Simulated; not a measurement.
# WSi2: element substitutions

The reference is WSi$_{2}$ (space group I4/mmm, No. 139; a = 3.2115 Å, c = 7.8041 Å).

Each row replaces one element on all its sites; cell and atoms are relaxed.

Calculations: DFT with r2SCAN, PAW potentials and a 500 eV plane-wave cutoff, no SOC.

| variant | shortest interatomic distance | c/a ratio |
|---|---|---|
| base | 257.7 pm | 2.430 |
| Si → Ge | 265.5 pm | 2.462 |
| Si → C | [?] | 1.974 |
| Si → Os | 265.5 pm | 2.761 |
| Si → Co | [?] | 2.629 |

Q: What belongs in the blanks?

A: 
- Si → C, shortest interatomic distance: 143.2 pm
- Si → Co, shortest interatomic distance: 250.1 pm

Other magnetic orders, which the real material may have, were not ruled out. Stability against distortions was not tested. As relaxed here, WC2, Os2W and Co2W are hypothetical phases, not in the database extracts checked. Spin-polarised in the final run: Co2W; the other runs are not. WC2 changed shape or symmetry markedly on relaxing and may have left the parent's structure type.
